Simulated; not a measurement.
An input (Kohn–Sham DFT with the r2SCAN functional, run with PAW and 500 eV plane waves, scalar-relativistic without spin-orbit coupling):

Input:
```yaml
crystal:
  lattice:
    - [0, 3.1834109136, 3.1834109136]
    - [3.1834109136, 0, 3.1834109136]
    - [3.1834109136, 3.1834109136, 0]
  atoms:
    - { symbol: Ge, position: [0, 0, 0] }
    - { symbol: Mg, position: [0.25, 0.25, 0.25] }
    - { symbol: Mg, position: [0.75, 0.75, 0.75] }
basis: { ecutwfc: 500, ecutrho_ratio: 4, xc_grid: 4, fft_grid_basis: typed }
kpoints: { mp_grid: { grid: [9, 9, 9] } }
hamiltonian:
  xc: r2scan
  dispersion: none
  pseudopotentials: { kind: paw }
scf: { occupations: { method: fermi_dirac, width: 0.05 }, convergence: { dr2_threshold: 0.0000000003 } }
output: { forces: true, stress: true }
checkpoint: { write: state.ck, write_every: 1000 }
```

**Question.** Which symmetry and how many k-points will the program report, and about how many plane waves at Γ?

**Answer.** Space group Fm-3m (ITA 225) with 48 operations, k-points 35 of 729, and 1639 plane waves at Γ.

No phonon test of stability was made. The cell was made from Mg2Sn by this change: Sn → Ge.
